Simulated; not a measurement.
Start of a relaxation of Al-slab on MoS2 (a run towards one local minimum of the spacing) (MoS2 trigonal-prismatic (1H); the planes next to the gap being S below and Al above; layers strained to one cell):

```xyz
57
Lattice="8.3447 0.0000 0.0000 -4.1723 7.2267 0.0000 0.0000 0.0000 30.9830" Properties=species:S:1:pos:R:3 pbc="T T T"
S      1.7881     0.3441     9.0000
S      1.1921     3.4413     9.0000
S      0.5961     6.5384     9.0000
S      4.1723     2.4089     9.0000
S      3.5763     5.5060     9.0000
S      7.1526     1.3765     9.0000
S     -1.7881     4.4737     9.0000
Mo     0.5960     1.7206    10.5600
Mo     0.0000     4.8178    10.5600
Mo     3.5763     0.6883    10.5600
Mo     2.9802     3.7854    10.5600
Mo     2.3842     6.8826    10.5600
Mo     5.9605     2.7530    10.5600
Mo    -2.9802     5.8502    10.5600
S      1.7881     0.3441    12.1200
S      1.1921     3.4413    12.1200
S      0.5961     6.5384    12.1200
S      4.1723     2.4089    12.1200
S      3.5763     5.5060    12.1200
S      7.1526     1.3765    12.1200
S     -1.7881     4.4737    12.1200
Al     0.0000     0.0000    15.0200
Al    -1.3908     2.4089    15.0200
Al    -2.7816     4.8178    15.0200
Al     2.7816     0.0000    15.0200
Al     1.3908     2.4089    15.0200
Al     0.0000     4.8178    15.0200
Al     5.5631     0.0000    15.0200
Al     4.1723     2.4089    15.0200
Al     2.7816     4.8178    15.0200
Al     4.1723     5.6208    17.3409
Al     6.9539     0.8030    17.3409
Al     5.5631     3.2119    17.3409
Al    -1.3908     5.6208    17.3409
Al     1.3908     0.8030    17.3409
Al     0.0000     3.2119    17.3409
Al     1.3908     5.6208    17.3409
Al     4.1723     0.8030    17.3409
Al     2.7816     3.2119    17.3409
Al     2.7816     6.4237    19.6619
Al     5.5631     1.6059    19.6619
Al     4.1723     4.0148    19.6619
Al    -2.7816     6.4237    19.6619
Al     0.0000     1.6059    19.6619
Al    -1.3908     4.0148    19.6619
Al     0.0000     6.4237    19.6619
Al     2.7816     1.6059    19.6619
Al     1.3908     4.0148    19.6619
Al     0.0000     0.0000    21.9828
Al    -1.3908     2.4089    21.9828
Al    -2.7816     4.8178    21.9828
Al     2.7816     0.0000    21.9828
Al     1.3908     2.4089    21.9828
Al     0.0000     4.8178    21.9828
Al     5.5631     0.0000    21.9828
Al     4.1723     2.4089    21.9828
Al     2.7816     4.8178    21.9828
```

Method: PBE+D3(BJ) (plane waves to 420 eV, PAW). Spin–orbit coupling is left out; the runs are not spin-polarised. Its k-point mesh 5×5×1, Fermi–Dirac width 0.05 eV. A dipole correction is on.

Held fixed: the whole cell; x and y of atoms 40, 41, 42, 43, 44, 45, 46, 47, 48, 49, 50, 51, 52, 53, 54, 55, 56, 57 are held; free forces relaxed under 0.02 eV/Å.

**Question.** What does it relax into, and how much energy is released?

**Answer.** The energy falls by 0.267 eV, and the end has space group P3, which the start had and the run cannot lower; the largest move of an atom within the cell is 0.229 Å (S16).

```xyz
57
Lattice="8.3447 0.0000 0.0000 -4.1723 7.2267 0.0000 0.0000 0.0000 30.9830" Properties=species:S:1:pos:R:3 pbc="T T T"
S      1.7912     0.3409     9.1789
S      1.1828     3.4415     9.1866
S      0.6006     6.5302     9.1866
S      4.1723     2.4089     9.1814
S      3.5720     5.5050     9.1789
S      7.1538     1.3808     9.1789
S     -1.7833     4.4817     9.1866
Mo     0.5980     1.7142    10.7479
Mo     0.0000     4.8178    10.7608
Mo     3.5812     0.6813    10.7457
Mo     2.9718     3.7846    10.7457
Mo     2.3888     6.8874    10.7479
Mo     5.9640     2.7607    10.7457
Mo    -2.9868     5.8517    10.7479
S      1.7998     0.3296    12.3442
S      1.1967     3.4178    12.3474
S      0.6140     6.5541    12.3474
S      4.1723     2.4089    12.3182
S      3.5579     5.5032    12.3442
S      7.1593     1.3939    12.3442
S     -1.8107     4.4814    12.3474
Al     0.0000     0.0000    14.9572
Al    -1.3806     2.3815    14.8988
Al    -2.7581     4.8050    14.8930
Al     2.7528     0.0049    14.8988
Al     1.3901     2.4356    14.8930
Al     0.0000     4.8178    15.0171
Al     5.5403    -0.0139    14.8930
Al     4.1723     2.4089    14.8366
Al     2.8002     4.8403    14.8988
Al     4.1655     5.6117    17.2301
Al     6.9494     0.8134    17.2301
Al     5.5622     3.2047    17.2336
Al    -1.4071     5.6151    17.2576
Al     1.4021     0.8016    17.2301
Al     0.0130     3.2005    17.2576
Al     1.3941     5.6377    17.2576
Al     4.1666     0.8074    17.2336
Al     2.7882     3.2146    17.2336
Al     2.7816     6.4237    19.5345
Al     5.5631     1.6059    19.5317
Al     4.1723     4.0148    19.5317
Al    -2.7816     6.4237    19.5345
Al     0.0000     1.6059    19.5345
Al    -1.3908     4.0148    19.5315
Al     0.0000     6.4237    19.5315
Al     2.7816     1.6059    19.5317
Al     1.3908     4.0148    19.5315
Al     0.0000     0.0000    21.8696
Al    -1.3908     2.4089    21.8616
Al    -2.7816     4.8178    21.8611
Al     2.7816     0.0000    21.8616
Al     1.3908     2.4089    21.8611
Al     0.0000     4.8178    21.8616
Al     5.5631     0.0000    21.8611
Al     4.1723     2.4089    21.8564
Al     2.7816     4.8178    21.8616
```
